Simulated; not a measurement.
Effect of tensor shear ε_xy = +0.57 % on BAs

The parent structure is BAs in the zinc blende structure (space group F-43m, No. 216; a = 4.7679 Å). Axes: x, y, z lie along the cube axes.

One thing is altered: a pure shear with ε_xy = ε_yx = 0.0057, atoms relaxed at fixed cell.

Computed with an electronic-structure code, PBEsol, PAW, cutoff 420 eV, scalar-relativistic without spin-orbit coupling. Settings: 12×12×12 k-points, 0.05 eV Fermi–Dirac smearing.

```json
[
 {"quantity": "volume per atom", "base": "13.55 Å³", "changed": "13.55 Å³", "shift": "0.00 Å³"},
 {"quantity": "space group", "base": "F-43m (No. 216)", "changed": "Imm2 (No. 44)", "shift": "–"},
 {"quantity": "shortest interatomic distance", "base": "3.901 bohr", "changed": "3.892 bohr", "shift": "-0.009 bohr"},
 {"quantity": "energy relative to the base (free energy F)", "base": "0 meV/atom", "changed": "+0.8 meV/atom", "shift": "+0.8 meV/atom"},
 {"quantity": "pressure (mean of the normal stresses, compression positive)", "base": "0.0 kbar", "changed": "0.1 kbar", "shift": "+0.1 kbar"},
 {"quantity": "band gap", "base": "1.08 eV", "changed": "1.02 eV", "shift": "-0.06 eV"},
 {"quantity": "gap character", "base": "–", "changed": "indirect, Γ → Γ–X (82 % along)", "shift": "–"},
 {"quantity": "smallest direct gap", "base": "3.25 eV", "changed": "3.12 eV", "shift": "-0.135 eV"},
 {"quantity": "valence-band top at Γ (three highest levels, from the VBM)", "base": "0.00, 0.00, 0.00 eV", "changed": "0.00, -0.05, -0.10 eV", "shift": "–"},
 {"quantity": "stress (xx, yy, zz, yz, xz, xy; compression positive)", "base": "–", "changed": "(0.02, 0.02, 0.00, 0.00, 0.00, -1.71) GPa", "shift": "–"}
]
```

Final structure:

```
CELL_PARAMETERS angstrom
      0.01359     2.38395     2.38395
      2.38395     0.01359     2.38395
      2.39753     2.39753     0.00000
ATOMIC_POSITIONS crystal
  B  0.00054 0.00054 0.99946
  As 0.24946 0.24946 0.25054
```

The cells carry an imposed strain or load. No phonon test of stability was made. Labels are those of the standard path for the cell's own space group.
